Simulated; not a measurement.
**HfSi: biaxial strain −2.01 %, plane normal [001], relaxed out of plane**

Consider HfSi (space group Pnma, No. 62; a = 6.8999 Å, b = 3.7924 Å, c = 5.2492 Å). Axes: x, y, z lie along a, b, c of the conventional cell.

Now apply this change: biaxial strain −2.01 %, plane normal [001], relaxed out of plane (Cartesian); in-plane vectors clamped, the third vector and the atoms free.

Level of theory: PBE, scalar-relativistic without spin-orbit coupling, earlier PAW set. Γ-centred 12×7×9 mesh, Fermi–Dirac width 0.05 eV, for the changed cell.

```csv
quantity,base,changed,shift
volume per atom,17.17 Å³,16.66 Å³,-0.51 Å³
shortest interatomic distance,2.474 Å,2.441 Å,-0.033 Å
"pressure (mean of the normal stresses, compression positive)",0.0 GPa,4.6 GPa,+4.65 GPa
band gap,zero,zero,–
out-of-plane strain (rough),–,+1.07 %,–
```

Without a gap, meshes like the base's 7×12×9 leave anisotropic stresses uncertain by several tenths of a GPa, and small strain energies with them. Whether these cells are dynamically stable was not tested. The final runs are not spin-polarised.
